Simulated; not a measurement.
A relaxation of cell and atoms of PbF4 (I4/mmm, 5 atoms in the cell) with the program.

Computed with PBEsol, PAW files made with PBE (plane waves).

```xyz
5
Lattice="-2.1751 2.1751 3.9849 2.1751 -2.1751 3.9849 2.1751 2.1751 -3.9849" Properties=species:S:1:pos:R:3 pbc="T T T"
Pb     0.0000     0.0000     0.0000
F      0.0000     0.0000     5.9627
F      0.0000     0.0000     2.0072
F      0.0000     2.1751     0.0000
F      2.1751     0.0000     0.0000
```

Reference input (self-consistent single point, DFT, PBEsol, plane waves, PAW files made with PBE): kpoints.mp_grid.grid = 6 6 6; hamiltonian.xc = pbesol; hamiltonian.pseudopotentials = {kind: paw} (an earlier, softer set of the program's PAW files); scf.occupations.method = fixed. This run's input differs from it in these lines:

```diff
@@ -22,2 +22,4 @@
     method: fixed
+relax:
+  cell: {}
 output:
```

Output, abridged:

```
   [... SCF lines of the steps left out ...]
relax step   1: F+E_penalty+E_count = -14956.86352605 eV  Δ(F+E_penalty+E_count) = +0.000e0 eV  max|allowed force component| = 6.236e-1 eV/Å  Δτ_max = 0.0000 Å  P = -2.811 GPa  Ω = 75.411 Å³  (8 SCF iters, dr2 threshold 1.00e-7 eV, accepted)
relax step   2: F+E_penalty+E_count = -14956.89852967 eV  Δ(F+E_penalty+E_count) = -3.500e-2 eV  max|allowed force component| = 4.526e-2 eV/Å  Δτ_max = 0.0677 Å  P = +0.144 GPa  Ω = 75.488 Å³  energy of the carried Pulay correction = -1.988e-4 eV  [...]
   [... lines left out ...]
relax step   9: F+E_penalty+E_count = -14956.90153622 eV  Δ(F+E_penalty+E_count) = +4.254e-4 eV  max|allowed force component| = 4.195e-4 eV/Å  Δτ_max = 0.0049 Å  P = +0.005 GPa  Ω = 77.489 Å³  energy of the carried Pulay correction = -4.816e-4 eV  [...]
relax step  10: F+E_penalty+E_count = -14956.90197653 eV  Δ(F+E_penalty+E_count) = -4.403e-4 eV  max|allowed force component| = 4.066e-4 eV/Å  Δτ_max = 0.0000 Å  P = +0.008 GPa  Ω = 77.489 Å³  stress off target by 2.68e-2 GPa  SCF on the basis [...]
basis re-selected at this cell: Δ(F+E_penalty+E_count) = -4.403e-4 eV, ΔP = +0.003 GPa vs the last step
the relaxation is at rest under the 16 symmetry operations that the run kept from its start: a minimum is not shown …
Free energy (F): -14956.901977 eV
Internal energy: -14956.901977 eV  (E = F + TS)
E sigma→0 (E₀):  -14956.901977 eV
Fermi energy:    1.040153 eV
--- Forces (eV/Å), atoms counted from 1 ---
  atom   1  Pb    -0.00000000     0.00000000     0.00000000
  atom   2  F      0.00000000    -0.00000000     0.00040658
   [... lines left out ...]
  cell:  # Å, volume = 77.4895 Å³
   [... lines left out ...]
  atoms:
    - { symbol: Pb, position: [6.965124563011531e-19, 6.965124563011531e-19, -8.910701436934651e-36] }
    - { symbol: F, position: [0.7627911895837785, 0.7627911895837785, 8.790938892392827e-35] }
    - { symbol: F, position: [0.23720881041622136, 0.23720881041622136, 4.986242385339796e-35] }
    - { symbol: F, position: [0.5, 6.965124563011529e-19, 0.5] }
    - { symbol: F, position: [6.965124563011531e-19, 0.5, 0.5] }
```

The run converged. 

Summary of the result:
* **Free energy E − TS (on the zero of these files)**: -14956.9020 eV
* **Top of the valence band (on the code's own zero)**: 1.04 eV
* **Gap on the k-point mesh**: 2.10 eV
* **Pressure**: 0.01 GPa
* **Final cell**: a = 5.158 Å, b = 5.158 Å, c = 5.158 Å, α = 130.53°, β = 130.53°, γ = 72.56°
* **Final volume per atom**: 15.50 Å³
* **Relaxation steps**: 10

The starting cell comes from a database of computed structures (which also holds hypothetical and non-ambient phases and stackings), without a prior relaxation at this level. Its lattice was rescaled by a random factor within 2.5 % of one. Spin-orbit coupling is off. The relaxation keeps the symmetry of its start, so its end need not be a minimum. The program's pressure includes its estimate of the finite-basis (Pulay) stress.

Cost on one core of a shared machine: roughly 30 s.

Keys are those of the program.
